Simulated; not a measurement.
A self-consistent single point of HgS (P1, 6 atoms in the cell) with the unnamed code.

Level of theory: PBE (plane waves, PAW; the unnamed code).

The change in words: atoms moved at random. Reference geometry:
```
CELL_PARAMETERS angstrom
      4.43071     0.00000     0.00000
     -2.21536     3.83711     0.00000
      0.00000     0.00000     9.74559
ATOMIC_POSITIONS crystal
  Hg 0.24155 0.00000 0.66667
  Hg 0.00000 0.24155 0.33333
  Hg 0.75845 0.75845 0.00000
  S  0.54349 0.00000 0.16667
  S  0.00000 0.54349 0.83333
  S  0.45651 0.45651 0.50000
```

Reference input (self-consistent single point, DFT, PBE, plane waves, default PAW files): kpoints.mp_grid.grid = 5 5 2; hamiltonian.xc = pbe; hamiltonian.pseudopotentials = {kind: paw} (the program's default PAW files); scf.occupations.method = fixed. This run's input differs from it in these lines:

Unnamed-code input:
```diff
@@ -6,8 +6,8 @@
   atoms:
-    - { symbol: Hg, position_ang: [1.07023800, 0.00000000, 6.49706325] }
-    - { symbol: Hg, position_ang: [-0.53511900, 0.92685320, 3.24852675] }
-    - { symbol: Hg, position_ang: [1.68023600, 2.91025380, 0.00000000] }
-    - { symbol: S, position_ang: [2.40804658, 0.00000000, 1.62426825] }
-    - { symbol: S, position_ang: [-1.20402329, 2.08542928, 8.12132175] }
-    - { symbol: S, position_ang: [1.01133171, 1.75167772, 4.87279500] }
+    - { symbol: Hg, position_ang: [1.07730498, 0.05579921, 6.50183859] }
+    - { symbol: Hg, position_ang: [-0.55699120, 0.88958338, 3.26988908] }
+    - { symbol: Hg, position_ang: [1.70606261, 2.90666995, -0.01533956] }
+    - { symbol: S, position_ang: [2.47325112, -0.02188302, 1.59729246] }
+    - { symbol: S, position_ang: [-1.24695022, 2.09246270, 8.14184596] }
+    - { symbol: S, position_ang: [0.97802828, 1.75158179, 4.86843872] }
 kpoints:
```

Output (repeated stretches shortened):

```
SCF iter   1: F=—  HF=-44147.420127 eV  |F-HF|=—  |Δ(HF+E_count)|=         —  Δρ=1.28e-3  dr2=2.16e-3  ethr=1.77e-3  ⟨swp⟩=5.0  Hψ=4335  notcnv=0  defer=149
all-band conjugate gradients solve this SCF's bands
preconditioner: auto → Resta (q_TF=auto, 2.406 Å⁻¹)
SCF iter   2: F=—  HF=-44147.420924 eV  |F-HF|=—  |Δ(HF+E_count)|=   7.96e-4  Δρ=6.89e-4  dr2=4.20e-4  ethr=2.77e-6  ⟨swp⟩=2.0  Hψ=2184  notcnv=0  defer=156
SCF iter   3: F=—  HF=-44147.421452 eV  |F-HF|=—  |Δ(HF+E_count)|=   5.28e-4  Δρ=1.79e-4  dr2=4.88e-5  ethr=5.39e-7  ⟨swp⟩=2.4  Hψ=1850  notcnv=0  defer=156
SCF iter   4: F=—  HF=-44147.421573 eV  |F-HF|=—  |Δ(HF+E_count)|=   1.21e-4  Δρ=4.37e-5  dr2=3.33e-6  ethr=6.26e-8  ⟨swp⟩=2.0  Hψ=1808  notcnv=0  defer=125
SCF iter   5: F=—  HF=-44147.421577 eV  |F-HF|=—  |Δ(HF+E_count)|=   4.48e-6  Δρ=1.50e-5  dr2=4.78e-7  ethr=4.27e-9  ⟨swp⟩=2.0  Hψ=1840  notcnv=0  defer=129
SCF iter   6: F=-44147.421578 eV  HF=-44147.421578 eV  |F-HF|=2.08e-8  |Δ(HF+E_count)|=   4.26e-7  Δρ=3.97e-6  dr2=3.32e-8  ethr=1.28e-10  ⟨swp⟩=12.0  Hψ=6215  notcnv=0
SCF 1 converged in 6 iterations: F = -44147.421578 eV  dr2 = 3.32e-8
Free energy (F): -44147.421578 eV
Internal energy: -44147.421578 eV  (E = F + TS)
E sigma→0 (E₀):  -44147.421578 eV
Fermi energy:    6.509220 eV
--- Forces (eV/Å), atoms counted from 1 ---
  atom   1  Hg    -0.07705059    -0.49161365     0.43984985
  atom   2  Hg     0.14414840     0.01237924    -0.03108165
  atom   3  Hg    -0.15796321     0.16946372     0.29864080
  atom   4  S     -0.32115888     0.04233545     0.14842107
  atom   5  S      0.40465568     0.11034107    -0.74066719
  atom   6  S      0.00737072     0.15709518    -0.11516537
--- Stress (GPa, compression-positive) ---
        0.998709      -0.438989      -0.649004
       -0.438989       0.039370       0.677876
       -0.649004       0.677876       0.695779
  P = ⅓ Tr σ = 0.5780 GPa (5.780 kbar)
  The stress holds the Pulay correction. Without it, at fixed plane waves, as pw.x and ABINIT print it: P = 0.5496 GPa
```

The run converged in 6 iterations. Against the reference run the free energy goes up by 6.6 meV/atom, the pressure goes from -0.48 to 0.58 GPa, the largest force goes from 0.131 to 0.851 eV/Å and the gap on the mesh goes from 1.697 to 1.754 eV.

The starting cell comes from a database of computed structures (which also holds hypothetical and non-ambient phases and stackings), without a prior relaxation at this level. For this run, on top of that: atoms moved at random. Spin-orbit coupling is off. The unnamed code's pressure includes its estimate of the finite-basis (Pulay) stress.
